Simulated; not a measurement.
Relaxation of the atoms of Y2CoSe4 (Fd-3m, 14 atoms in the cell) at several settings

```xyz
14
Lattice="0.0000 5.5732 5.5732 5.5732 0.0000 5.5732 5.5732 5.5732 0.0000" Properties=species:S:1:pos:R:3 pbc="T T T"
Y      1.3933     1.3933     1.3933
Y      1.3933     4.1799     4.1799
Y      4.1799     1.3933     4.1799
Y      4.1799     4.1799     1.3933
Co     8.3598     8.3598     8.3598
Co     5.5732     5.5732     5.5732
Se     4.0417     4.0417     4.0417
Se     4.0417     7.1047     7.1047
Se     7.1047     4.0417     7.1047
Se     7.1047     7.1047     4.0417
Se     9.8913     9.8913     9.8913
Se     9.8913     6.8283     6.8283
Se     6.8283     9.8913     6.8283
Se     6.8283     6.8283     9.8913
```
Moments meant for the start (each program seeds them in its own way; μB, in the order of the atoms Y Y Y Y Co Co Se Se Se Se Se Se Se Se): 0.0 0.0 0.0 0.0 3.0 3.0 0.0 0.0 0.0 0.0 0.0 0.0 0.0 0.0.

Base: PBE. Its settings: kpoints.mp_grid.grid = 2 2 2; hamiltonian.xc = pbe; hamiltonian.pseudopotentials = {kind: paw} (the program's default PAW files); magnetization.spin_polarized = true; scf.occupations.method = gaussian; scf.occupations.width = 0.2 eV. Starting volume 24.73 Å³ per atom.

Each line gives the change from the base single point and the result:

- atoms moved at random; scf.convergence.dr2_threshold: default (1e-07 eV) → 0.001 eV; relax: default → atoms; relax.f_tol: default → 0.03 eV/Å: pressure 5.04 GPa; largest force (vector length) 0.005 eV/Å; relaxation steps 4; free energy against the base single point -275.6 meV/atom.
- atoms moved at random; relax: default → atoms; relax.f_tol: default → 0.005 eV/Å: pressure 5.05 GPa; relaxation steps 5; free energy against the base single point -275.7 meV/atom.
- atoms moved at random; relax: default → atoms; relax.f_tol: default → 0.03 eV/Å: pressure 5.04 GPa; largest force (vector length) 0.009 eV/Å; relaxation steps 4; free energy against the base single point -275.7 meV/atom.

The starting cell was generated: these elements placed on a structure prototype, without a prior relaxation; it need not be a known phase or ordering of this composition. Its lattice was rescaled by a random factor within 2.5 % of one. All runs started with parallel Co moments. The base run stayed ferromagnetic (5.84 μB per cell), but the three relaxations ended antiferromagnetic (total moment zero), so their free energies against the base hold the change of magnetic order as well as the relaxation. Other orders were not searched systematically. The program warned that, by what it read of turns of the moments, another magnetic order lies lower. In the base run, forces exceed 1 eV/Å. The program's pressure includes its estimate of the finite-basis (Pulay) stress.

Keys are those of the program.
